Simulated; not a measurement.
By hand: energy of configuration A over configuration B

Consider the energy of configuration A over configuration B. The value is E(A) − E(B).

A: a layer of C (graphite, P6₃/mmc), 33 atoms, hexagonal cell of 9.86 Å (84.2 Å²), symmetry P3m1 within 0.02 Å, 1.7 Å thick under 16 Å of vacuum, in-plane vectors held at the crystal's; planes from bottom to top: C32 | H, its two faces unlike (dipole correction applied); added, foreign or displaced atoms, above the top plane: H bound to 1 C at 1.13 Å; spin state with PBE: net moment 0.9 μB a cell.

B: a layer of C (graphite, P6₃/mmc), 33 atoms, hexagonal cell of 9.86 Å (84.2 Å²), symmetry P3m1 within 0.02 Å, 5.2 Å thick under 16 Å of vacuum, in-plane vectors held at the crystal's; planes from bottom to top: C32 | H; added, foreign or displaced atoms, above the top plane: H with no bond to the solid, its nearest contact H···C 5.20 Å; spin state with PBE: net moment 1.0 μB a cell.

Method: PAW, neutral cells at 0 K with nuclei at rest, on structures from PBE+D3(BJ). The program runs with its default PAW set. Other levels take these structures. The lattices are those relaxed with PBE+D3(BJ), so at other levels the solids can be strained, which adds to the spread. Larger cells are relaxed from a start prepared with the learned potential CHGNet, on a coarser mesh till forces fall under 0.03 eV/Å, which some starts already meet. A dispersion term (D3(BJ), or D4 for r2SCAN) was computed beside these levels and is taken off wherever the name lacks it. No search over spin orders was made beyond those shown. Cell A has symmetry P3m1 within 0.02 Å and got no random move, so less symmetric positions, which may lie lower, weren't tried. Cell B has symmetry P3m1 within 0.02 Å and got no random move, so less symmetric positions, which may lie lower, weren't tried.

Total energies of the cells in eV, at zero smearing width. They compare only within one column; the weights balance every element.

| cell | atoms | weight | PBE | PBEsol |
|---|---|---|---|---|
| A: C(0001) layer with H | 33 | +1 | -8044.55408 | -7908.19444 |
| B: C(0001) layer with H | 33 | −1 | -8043.66903 | -7907.17463 |

PBE: (-8044.55408) − (-8043.66903) = -0.885 eV.

PBEsol: (-7908.19444) − (-7907.17463) = -1.020 eV.

What follows from the PBE value: With equal degeneracies and no entropy terms, the Boltzmann factor of A over B is exp(−ΔE/k_BT) with ΔE = -0.885 eV: 7.4×10^14 at 300 K and 2.9×10^4 at 1000 K. This is no equilibrium coverage: B is a free H atom away from the layer, and its translational entropy, left out here, favours B, the more so the hotter it is.
